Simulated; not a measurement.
**A computed series for YN: response to strain**

Take YN in the rock salt structure (space group Fm-3m, No. 225) as the base.

YN has the cubic space group Fm-3m (No. 225), the rock salt structure, Pearson symbol cF8. Lattice parameters: a = 4.8957 Å, b = 4.8957 Å, c = 4.8957 Å, α = 90.00°, β = 90.00°, γ = 90.00°. Y on 4a is surrounded by 6 N at 2.448 Å (octahedral). N on 4b sees 6 Y at 2.448 Å (octahedral). (Neighbours: up to the widest gap in distance over summed covalent radii, below 1.35, at either atom; cation-cation and far metal-metal contacts left out.)
(The calculation used a cell of 2 atoms; values per cell refer to that cell.)

Strains are applied to the cell and any free atomic positions relax.

All numbers come from r2SCAN (PAW, no SOC).

```csv
variant,smallest direct gap,pressure,electron mass
base,0.98 eV,0.00 GPa,"1.3 mₑ along k, 0.15 mₑ across (at X)"
isotropic strain +0.50 %,1.02 eV,-2.46 GPa,"1.3 mₑ along k, 0.15 mₑ across (at X)"
isotropic strain +1.00 %,1.05 eV,-4.76 GPa,"1.3 mₑ along k, 0.16 mₑ across (at X)"
isotropic strain +1.50 %,1.09 eV,-6.90 GPa,"1.3 mₑ along k, 0.16 mₑ across"
isotropic strain +2.00 %,1.12 eV,-8.90 GPa,"1.3 mₑ along k, 0.17 mₑ across"
isotropic strain +2.50 %,…,…,"1.3 mₑ along k, 0.17 mₑ across (at X)"
isotropic strain +3.00 %,1.17 eV,-12.49 GPa,"1.3 mₑ along k, 0.17 mₑ across (at X)"
```

Problem. Some entries are withheld; estimate them.

Solution. 
- isotropic strain +2.50 %, smallest direct gap: 1.15 eV
- isotropic strain +2.50 %, pressure: -10.76 GPa

Effective masses come from finite differences of ±0.01 Å⁻¹. Along k means along the line from Γ to the band edge. No phonon test of stability was made.
